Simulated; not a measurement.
# Short convergence ladders for KBr (Fm-3m, 2 atoms in the cell)

```
KBr
1.0
    0.00000     3.28350     3.28350
    3.28350     0.00000     3.28350
    3.28350     3.28350     0.00000
K Br
1 1
Direct
  0.00000   0.00000   0.00000
  0.50000   0.50000   0.50000
```

Base method: PBE (plane waves, PAW).

Base settings: basis.ecutwfc = 420 eV; kpoints.mp_grid.grid = 7 7 7; hamiltonian.xc = pbe; hamiltonian.pseudopotentials = {kind: paw} (the program's default PAW files); scf.occupations.method = fermi_dirac; scf.occupations.width = 0.01 eV.

The count of work is k-points × plane waves × bands × iterations; it is no time. 

**Zone-centre phonons against the SCF threshold**

In this ladder: scf.occupations.method = fixed; scf.occupations.width = default; phonons.method = dfpt; phonons.dielectric = true; phonons.rigid_motions = translations.

The mesh stays at the base's, so the ladder's end is converged at best in this setting alone.

Only quantities that move along the ladder and can be compared are tabulated.

ε∞ and Born charges come from denser meshes that the program picks itself.

```csv
scf.convergence.dr2_threshold,largest Born charge (mean of the diagonal) (e)
0.001 eV,1.114
1e-05 eV,1.116
1e-07 eV,1.124
1e-09 eV,1.124
1e-11 eV,1.124
```

Coarsest scf.convergence.dr2_threshold that holds the largest Born charge (mean of the diagonal) within 0.005 e of the last step, with all finer ones: 1e-07 eV; the step before is off by 0.007 e.

**The size of a vacancy's supercell**

On KBr (Fm-3m, 8 atoms in the cell), and larger cells.

Steps: 2 x 2 x 1 supercell, one K atom taken out, nothing relaxed; 2 x 2 x 2 supercell, one K atom taken out, nothing relaxed; and so on, with the mesh thinned in proportion. The cells are neutral, so each vacancy leaves one hole in the valence band. No magnetic moments were set, and a spin-polarised state may lie lower.

Only quantities that move along the ladder and can be compared are tabulated.

```tsv
atoms	energy of the cell with the vacancy less the whole one (holds the removed atom on the program's zero: only its change counts) (eV)	count of work / last
8	1542.554	0.24
16	1542.529	0.20
24	1542.557	0.84
36	1542.576	1.6
54	1542.591	1.0
```

State of the energy of the cell with the vacancy less the whole one (holds the removed atom on the program's zero: only its change counts) at the end of the ladder: still drifting one way, by 0.034 eV over the last two steps, so the last step is no safe reference.

On the base run: the starting cell has typed, rounded lattice constants, without a prior relaxation at this level. Its lattice was rescaled by up to half a per cent.

Left out of this page: 1 run of the series outside the window shown, repeating another row's setting, or not comparable.

Keys are those of the program.
